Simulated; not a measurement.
# Step by step: formation energy of KC16 (Amm2) from the elements

This concerns the formation energy of KC16 (Amm2) from the elements. Reaction: K (bcc) + 16 C (graphite) → KC16 (Amm2). A negative value means that the right-hand side lies lower. The value is per atom of the solid.

KC16 (Amm2), 17 atoms in the cell; this is a structure built by hand that this text hasn't matched to a measured one. Its carbon layers lie directly atop each other (AA), also where no potassium sits between them. Graphite prefers staggered layers there, so another stacking may lie lower. The low symmetry (Amm2) also shows that potassium sits off the centres of the carbon hexagons, its usual sites in such compounds, so a cell with centred potassium may lie lower too. Primitive cell: a = b = 4.951 Å, c = 8.616 Å, α = β = 90.00°, γ = 120.00°.

The program with PAW potentials; structures come from PBE+D3(BJ) relaxations, nuclei static, no net charge. The program runs with its default PAW set. Other levels take these structures. PBEsol is run without a dispersion term, so it misses much of the binding between graphite's layers. The lattices are those relaxed with PBE+D3(BJ), so at other levels the solids can be strained, which adds to the spread. Larger cells are relaxed on a coarser mesh till forces fall under 0.03 eV/Å, which some starts already meet.

Total energies of the cells in eV, at zero smearing width. They compare only within one column; the weights balance every element.

| cell | atoms | weight | r2SCAN+D4 | PBEsol |
|---|---|---|---|---|
| KC16 (Amm2) | 17 | +1 | -5570.57444 | -5463.56716 |
| K (bcc) | 1 | −1 | -1542.47907 | -1516.02774 |
| C (graphite) | 4 | −4 | -1006.96431 | -986.75221 |

r2SCAN+D4: (-5570.57444) − (-1542.47907) − 4 × (-1006.96431) = -0.238 eV; dividing by 17 atoms gives -0.01 eV/atom.

PBEsol: (-5463.56716) − (-1516.02774) − 4 × (-986.75221) = -0.531 eV; dividing by 17 atoms gives -0.03 eV/atom.

What follows from the r2SCAN+D4 value: A formula unit of KC16 has 17 atoms, so it forms with -0.0140 × 17 = -0.238 eV, or -23.0 kJ/mol at 96.485 kJ/mol per eV.
